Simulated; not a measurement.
The parent structure is CdSe in the wurtzite structure (space group P6_3mc, No. 186; a = 4.302 Å, c = 7.021 Å).

The change: every Se is replaced by Pb, then cell and atoms are relaxed.

Levels (PAW, earlier PAW set): PBEsol (420 eV, spin-orbit coupling left out); r2SCAN (500 eV, no SOC).

The geometry is relaxed with PBEsol.

| Quantity | Result |
|---|---|
| PBEsol pressure | 0.0 GPa |

Problem. What does r2SCAN give at this geometry for the pressure?

Solution. The pressure goes from zero to 0.9 GPa.

Single points use the geometry relaxed with PBEsol. Their cutoffs differ, which shifts pressures a little. No phonon test of stability was made. As relaxed here, CdPb is a hypothetical phase, not in the database extracts checked. CdPb (to P6_3/mmc) changed shape or symmetry markedly on relaxing and may have left the parent's structure type.
